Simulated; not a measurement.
## Pressure series in Nb3Ga

Take Nb3Ga in the A15 (Cr3Si type) structure (space group Pm-3n, No. 223) as the base.

```
Nb3Ga
1.0
    5.12011     0.00000     0.00000
    0.00000     5.12011     0.00000
    0.00000     0.00000     5.12011
Nb Ga
6 2
Direct
  0.25000   0.00000   0.50000
  0.75000   0.00000   0.50000
  0.50000   0.75000   0.00000
  0.50000   0.25000   0.00000
  0.00000   0.50000   0.75000
  0.00000   0.50000   0.25000
  0.00000   0.00000   0.00000
  0.50000   0.50000   0.50000
```

Cell and atoms are relaxed at each pressure.

All numbers come from an electronic-structure code, PBEsol, PAW, cutoff 420 eV, no SOC.

Notes on the quantities. enthalpy: H = E + PV relative to the base's energy.

```json
[
 {"variant": "base", "enthalpy": "–", "shortest interatomic distance": "2.560 Å"},
 {"variant": "pressure 0.3 GPa", "enthalpy": "+0.03 eV/atom", "shortest interatomic distance": "2.559 Å"},
 {"variant": "pressure 0.7 GPa", "enthalpy": "+0.07 eV/atom", "shortest interatomic distance": "2.557 Å"},
 {"variant": "pressure 1.5 GPa", "enthalpy": "+0.16 eV/atom", "shortest interatomic distance": "2.553 Å"},
 {"variant": "pressure 3 GPa", "enthalpy": "+0.31 eV/atom", "shortest interatomic distance": "2.546 Å"},
 {"variant": "pressure 5 GPa", "enthalpy": "+0.52 eV/atom", "shortest interatomic distance": "2.537 Å"},
 {"variant": "pressure 7.5 GPa", "enthalpy": "+0.77 eV/atom", "shortest interatomic distance": "2.527 Å"}
]
```

Load acts through the strain it causes; cell and atoms are relaxed under it. No phonon test of stability was made. No other phases were tried under pressure. All final runs are without spin polarisation.
